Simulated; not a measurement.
**Several settings converged on the (001) slab of Na3BrO (cut from a parent of space group no. 221; 10 atoms in the cell)**

```xyz
10
Lattice="4.5105 0.0000 0.0000 0.0000 4.5105 0.0000 0.0000 0.0000 20.7657" Properties=species:S:1:pos:R:3 pbc="T T T"
Na     0.0000     2.2552     7.0000
Na     2.2552     0.0000     7.0000
Na     2.2552     2.2552     9.2552
Br     0.0000     0.0000     9.2552
O      2.2552     2.2552     7.0000
Na     0.0000     2.2552    11.5105
Na     2.2552     0.0000    11.5105
Na     2.2552     2.2552    13.7657
Br     0.0000     0.0000    13.7657
O      2.2552     2.2552    11.5105
```

Base method: PBEsol, default PAW files made with PBE (plane waves).

Base settings: basis.ecutwfc = 30.9 Ry; kpoints.mp_grid.grid = 5 5 1; hamiltonian.xc = pbesol; hamiltonian.pseudopotentials = {kind: paw} (the program's default PAW files); scf.occupations.method = fermi_dirac; scf.occupations.width = 0.0015 Ry.

The count of work is k-points × plane waves × bands × iterations; it is no time. Core times come from one kind of shared machine, to one figure; runs under 30 s give none.

**The vacuum with a dipole correction**

In this ladder: efield.axis = 3; efield.dipole_correction = true.

The mesh stays at the base's, so the ladder's end is converged at best in this setting alone.

Only quantities that move along the ladder and can be compared are tabulated.

| vacuum between outermost atoms (Å) | free energy less the last step's (meV/atom) | largest difference of a force vector from the last step's (eV/Å) | gap on the mesh (eV) | count of work / last |
|---|---|---|---|---|
| 6.0 | -0.92 | 0.014 | 1.657 | 0.47 |
| 8.0 | -0.05 | 0.001 | 1.750 | 0.55 |
| 10.0 | 0.01 | 0.000 | 1.792 | 0.62 |
| 14.0 | 0.01 | 0.000 | 1.806 | 0.78 |
| 20.0 | 0.00 | 0.000 | 1.807 | 1.0 |

Smallest vacuum between outermost atoms (Å) that holds the free energy within 0.5 meV/atom of the last step, with all finer ones: 8.0; the step before is off by 0.92 meV/atom.

Smallest vacuum between outermost atoms (Å) that holds the gap on the mesh within 0.01 eV of the last step, with all finer ones: 14.0; the step before is off by 0.016 eV.

Smallest vacuum between outermost atoms (Å) that holds the forces within 0.005 eV/Å of the last step, with all finer ones: 8.0; the step before is off by 0.014 eV/Å.

**The plane-wave cutoff**

The mesh stays at the base's, so the ladder's end is converged at best in this setting alone.

Only quantities that move along the ladder and can be compared are tabulated.

| basis.ecutwfc | free energy less the last step's (meV/atom) | largest difference of a force vector from the last step's (eV/Å) | count of work / last |
|---|---|---|---|
| 15.4 Ry | 2335.42 | 0.094 | 0.14 |
| 18.4 Ry | 655.01 | 0.056 | 0.16 |
| 21.7 Ry | 147.28 | 0.019 | 0.21 |
| 26.1 Ry | 17.71 | 0.003 | 0.28 |
| 30.9 Ry | 1.81 | 0.000 | 0.36 |
| 37.1 Ry | 0.27 | 0.000 | 0.47 |
| 46.3 Ry | 0.13 | 0.000 | 0.65 |
| 61.7 Ry | 0.00 | 0.000 | 1.0 |

Coarsest basis.ecutwfc that holds the forces within 0.01 eV/Å of the last step, with all finer ones: 26.1 Ry, at 0.28 of the last step's count of work; the step before is off by 0.019 eV/Å.

Coarsest basis.ecutwfc that holds the free energy within 5 meV/atom of the last step, with all finer ones: 30.9 Ry, at 0.36 of the last step's count of work; the step before is off by 18 meV/atom.

**The depth of the relaxed slab**

On a (001) slab of Na3BrO (cut from a parent of space group no. 221; 5 atoms in the cell), and deeper slabs.

In this ladder: relax = atoms; relax.f_tol = 0.02 eV/Å.

The mesh stays at the base's, so the ladder's end is converged at best in this setting alone.

Only quantities that move along the ladder and can be compared are tabulated.

```tsv
atoms	gap on the mesh (eV)	relaxation steps	core time / last (rough)
5	1.912	4	–
15	1.830	4	0.4
20	1.833	4	0.6
25	1.832	4	1
```

Smallest size that holds the gap on the mesh within 0.05 eV of the last step, with all finer ones: 15, at about 0.4 of the last step's time; the step before is off by 0.080 eV.

On the base run: the starting cell comes from a database of computed structures (which also holds hypothetical and non-ambient phases and stackings), without a prior relaxation at this level. The slab is cut from that crystal, and its faces are unrelaxed. Its lattice was rescaled by up to half a per cent. Spin polarisation is off, though cut faces can carry moments; a gap of a slab can lie between surface states.

Keys are those of the program.
